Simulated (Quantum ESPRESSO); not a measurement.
Output of a Quantum ESPRESSO run (abridged):

```
     Message from routine setup:
     using ibrav=0 with symmetry is DISCOURAGED, use correct ibrav instead
     G-vector sticks info
     --------------------
     sticks:   dense  smooth     PW     G-vecs:    dense   smooth      PW
     Sum        3261    1627    467               135939    48049    7463

     bravais-lattice index     =            0
     lattice parameter (alat)  =      10.0563  a.u.
     unit-cell volume          =    1406.1365 (a.u.)^3
     number of atoms/cell      =            8
     number of atomic types    =            3
     number of electrons       =        83.00
     number of Kohn-Sham states=           50
     kinetic-energy cutoff     =      40.0000  Ry
     charge density cutoff     =     320.0000  Ry
     scf convergence threshold =      1.0E-10
     mixing beta               =       0.7000
     number of iterations used =            8  plain     mixing
     Exchange-correlation= SLA  PW   PSX  PSC
                           (   1   4  10   8   0   0   0)

     crystal axes: (cart. coord. in units of alat)
               a(1) = (   1.000000   0.000000   0.000000 )
               a(2) = (   0.000000   0.631588   1.094572 )
               a(3) = (   0.000000  -0.631588   1.094572 )

     reciprocal axes: (cart. coord. in units 2 pi/alat)
               b(1) = (  1.000000  0.000000 -0.000000 )
               b(2) = ( -0.000000  0.791655  0.456800 )
               b(3) = (  0.000000 -0.791655  0.456800 )

     ./la_pbesol_v1.uspp.F.UPF
     Pseudo is Ultrasoft + core correction, Zval = 11.0
     Using radial grid of  995 points,  8 beta functions with:
     Q(r) pseudized with  8 coefficients,  rinner =    1.700   1.700   1.700
                                                       1.700   1.700   1.700
                                                       1.700

     ./mg_pbesol_v1.4.uspp.F.UPF
     Pseudo is Ultrasoft, Zval = 10.0
     Using radial grid of  821 points,  7 beta functions with:
     Q(r) pseudized with  8 coefficients,  rinner =    1.200   1.200   1.200
                                                       1.200   1.200

     ./hf_pbesol_v1.uspp.F.UPF
     Pseudo is Ultrasoft + core correction, Zval = 12.0
     Using radial grid of  921 points,  8 beta functions with:
     Q(r) pseudized with  6 coefficients,  rinner =    1.200   1.200   1.200
                                                       1.200   1.200   1.200
                                                       1.200

     atomic species   valence    mass     pseudopotential
     La               11.00   138.90550     La( 1.00)
     Mg               10.00    24.30500     Mg( 1.00)
     Hf               12.00   178.49000     Hf( 1.00)

      4 Sym. Ops. (no inversion) found

   Cartesian axes

     site n.     atom                  positions (alat units)
         1        La     tau(   1) = (   0.5000000   0.0000000   0.3606177  )
         2        Mg     tau(   2) = (   0.5000000   0.3144425   0.9127855  )
         3        Mg     tau(   3) = (   0.5000000  -0.3144425   0.9127855  )
         4        Mg     tau(   4) = (   0.0000000   0.2998023   1.2785477  )
         5        Mg     tau(   5) = (   0.0000000  -0.2998023   1.2785477  )
         6        Mg     tau(   6) = (   0.0000000   0.0000000   0.7457319  )
         7        Mg     tau(   7) = (   0.0000000   0.0000000   1.8183250  )
         8        Hf     tau(   8) = (   0.5000000   0.0000000   1.4492572  )

     number of k points=    12  Gaussian smearing, width (Ry)=  0.0037
                       cart. coord. in units 2pi/alat
        k(    1) = (   0.0000000   0.0000000   0.0000000), wk =   0.0555556
        k(    2) = (   0.0000000  -0.2638850   0.1522665), wk =   0.2222222
        k(    3) = (   0.0000000   0.0000000   0.3045330), wk =   0.1111111
   [... 9 lines left out ...]

     Dense  grid:   135939 G-vectors     FFT dimensions: (  60,  75,  75)

     Smooth grid:    48049 G-vectors     FFT dimensions: (  45,  54,  54)

     Initial potential from superposition of free atoms

     starting charge      79.1692, renormalised to      83.0000

     negative rho (up, down):  1.941E-01 0.000E+00

     Self-consistent Calculation

     iteration #  1     ecut=    40.00 Ry     beta= 0.70
     Davidson diagonalization with overlap
     ethr =  1.00E-02,  avg # of iterations =  3.4

     negative rho (up, down):  1.609E-01 0.000E+00

     total energy              =   -1008.50576604 Ry
     estimated scf accuracy    <       5.82545138 Ry

     iteration #  2     ecut=    40.00 Ry     beta= 0.70
     Davidson diagonalization with overlap
     ethr =  7.02E-03,  avg # of iterations =  5.5

     negative rho (up, down):  1.638E-01 0.000E+00

     total energy              =   -1010.07274918 Ry
     estimated scf accuracy    <      11.10867018 Ry

     iteration #  3     ecut=    40.00 Ry     beta= 0.70
     Davidson diagonalization with overlap
     ethr =  7.02E-03,  avg # of iterations =  3.3

     negative rho (up, down):  1.647E-01 0.000E+00

     total energy              =   -1011.03711583 Ry
     estimated scf accuracy    <       0.64247381 Ry

   [... 11 blocks of this kind left out ...]

     iteration # 15     ecut=    40.00 Ry     beta= 0.70
     Davidson diagonalization with overlap
     ethr =  1.93E-11,  avg # of iterations =  2.0

     negative rho (up, down):  1.688E-01 0.000E+00

     total energy              =   -1011.32893422 Ry
     estimated scf accuracy    <          2.1E-09 Ry

     iteration # 16     ecut=    40.00 Ry     beta= 0.70
     Davidson diagonalization with overlap
     ethr =  2.54E-12,  avg # of iterations =  4.8

     negative rho (up, down):  1.688E-01 0.000E+00

     End of self-consistent calculation

          k = 0.0000 0.0000 0.0000 (  6027 PWs)   bands (ev):

   -68.9828 -68.9342 -68.4912 -68.4907 -68.4891 -68.4886 -55.8392 -35.9463
   -35.9409 -35.9402 -35.9029 -35.8906 -35.8787 -35.4730 -35.4675 -35.4660
   -35.4645 -35.4598 -35.4591 -35.4548 -35.4456 -35.4371 -35.4361 -35.4297
   -35.4270 -25.7362 -24.4454 -24.4452 -24.3544  -9.5094  -9.4849  -9.4101
     0.6629   4.0828   4.1050   4.7133   4.9683   5.7161   5.8314   5.9548
     6.0916   6.1102   6.8716   7.3822   7.6320   7.8311   7.9958   8.7351
     8.8988   8.9333

          k = 0.0000-0.2639 0.1523 (  6010 PWs)   bands (ev):

   -68.9828 -68.9342 -68.4911 -68.4908 -68.4891 -68.4886 -55.8392 -35.9459
   -35.9409 -35.9402 -35.9032 -35.8905 -35.8787 -35.4712 -35.4676 -35.4669
   -35.4650 -35.4597 -35.4593 -35.4535 -35.4472 -35.4369 -35.4362 -35.4291
   -35.4277 -25.7415 -24.4454 -24.4452 -24.3464  -9.5128  -9.4856  -9.4406
     1.2058   2.7047   4.0167   4.2070   5.6061   6.0358   6.3497   6.3565
     6.4825   6.8873   6.9308   7.2453   7.3903   7.7490   8.5011   8.5955
     8.6588   8.8834

   [... 10 blocks of this kind left out ...]

     the Fermi energy is     6.8827 ev

!    total energy              =   -1011.32893422 Ry
     estimated scf accuracy    <          4.1E-11 Ry
     smearing contrib. (-TS)   =      -0.00118883 Ry
     internal energy E=F+TS    =   -1011.32774539 Ry

     The total energy is F=E-TS. E is the sum of the following terms:
     one-electron contribution =    -673.63753385 Ry
     hartree contribution      =     329.91953749 Ry
     xc contribution           =    -223.40805943 Ry
     ewald contribution        =    -444.20168960 Ry

     convergence has been achieved in  16 iterations

     negative rho (up, down):  1.688E-01 0.000E+00

     Forces acting on atoms (cartesian axes, Ry/au):

     atom    1 type  1   force =     0.00000000    0.00000000   -0.00170143
     atom    2 type  2   force =     0.00000000   -0.00031305    0.00027438
     atom    3 type  2   force =     0.00000000    0.00031305    0.00027438
     atom    4 type  2   force =     0.00000000   -0.00191782    0.00320370
     atom    5 type  2   force =     0.00000000    0.00191782    0.00320370
     atom    6 type  2   force =     0.00000000   -0.00000000    0.00150777
     atom    7 type  2   force =     0.00000000    0.00000000   -0.00409247
     atom    8 type  3   force =     0.00000000    0.00000000   -0.00267003

     Total force =     0.007568     Total SCF correction =     0.000020

     negative rho (up, down):  1.688E-01 0.000E+00
          total   stress  (Ry/bohr**3)                   (kbar)     P=      -28.84
  -0.00020545   0.00000000   0.00000000          -30.22        0.00        0.00
   0.00000000  -0.00018395   0.00000000            0.00      -27.06        0.00
   0.00000000   0.00000000  -0.00019874            0.00        0.00      -29.24

   JOB DONE.
```

**Question.** Reconstruct the input of this run.

**Answer.** Other spellings and defaults could give the same log, and not every line can be read from it. The input that was run (DFT, PBEsol, plane waves, GBRV 1.5 ultrasoft (PBESOL) pseudopotentials):

```fortran
&CONTROL
  calculation = 'scf'
  prefix = 'LaHfMg6'
  outdir = './tmp'
  pseudo_dir = './'
  tprnfor = .true.
  tstress = .true.
/
&SYSTEM
  ibrav = 0
  nat = 8
  ntyp = 3
  ecutwfc = 40
  ecutrho = 320
  occupations = 'smearing'
  smearing = 'gauss'
  degauss = 0.0036749
/
&ELECTRONS
  conv_thr = 1.0d-10
/
ATOMIC_SPECIES
La   138.9055  la_pbesol_v1.uspp.F.UPF
Mg    24.3050  mg_pbesol_v1.4.uspp.F.UPF
Hf   178.4900  hf_pbesol_v1.uspp.F.UPF
ATOMIC_POSITIONS {bohr}
La    5.0281672097    0.0000000000    3.6264922567
Mg    5.0281672097    3.1621389218    9.1792764606
Mg    5.0281672097   -3.1621389218    9.1792764606
Mg    0.0000000000    3.0149120303   12.8575034153
Mg    0.0000000000   -3.0149120303   12.8575034153
Mg    0.0000000000    0.0000000000    7.4993297350
Mg    0.0000000000    0.0000000000   18.2856840487
Hf    5.0281672097    0.0000000000   14.5742147986
K_POINTS {automatic}
4 3 3  0 0 0
CELL_PARAMETERS {angstrom}
   5.3215830000     0.0000000000     0.0000000000
   0.0000000000     3.3610490000     5.8248560000
   0.0000000000    -3.3610490000     5.8248560000
```

The starting cell comes from a database of computed structures (which also holds hypothetical and non-ambient phases and stackings), without a prior relaxation at this level. Its lattice was rescaled by a random factor within 2.5 % of one.
